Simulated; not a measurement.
The starting structures come from a database of crystals and need not be the phases stable at ambient conditions.

 Where the default PAW files enter, the runs use the earlier of the program's two default sets.

Evanescent states of Sr$_{3}$BiN (Pm-3m, anti-perovskite, not sure to be the ambient phase, 5 atoms a cell, 28.7 Å³ an atom) along the normal of (110)

Method: r2SCAN (plane waves, PAW).

The gap is the functional's own, uncorrected, and κ follows it; spin-orbit coupling is left out. Mid-gap values are interpolated between the computed energies.

Energies count from the valence-band top; κ is the least over a 6×4 mesh across the current.

| E (eV) | κ (1/Å) | where |
|---|---|---|
| 0.03 | 0.026 | Γ |
| 0.07 | 0.043 | Γ |
| 0.12 | 0.053 | Γ |
| 0.17 | … | Γ |
| 0.23 | … | Γ |
| 0.28 | … | Γ |
| 0.33 | … | Γ |
| 0.38 | … | Γ |
| 0.42 | … | Γ |
| 0.47 | 0.067 | Γ |
| 0.53 | 0.055 | Γ |
| 0.57 | 0.035 | Γ |

**Question.** What belongs in the gaps?

**Answer.** 
- 0.17, κ (1/Å): 0.059
- 0.23, κ (1/Å): 0.064
- 0.28, κ (1/Å): 0.068
- 0.33, κ (1/Å): 0.070
- 0.38, κ (1/Å): 0.070
- 0.42, κ (1/Å): 0.070
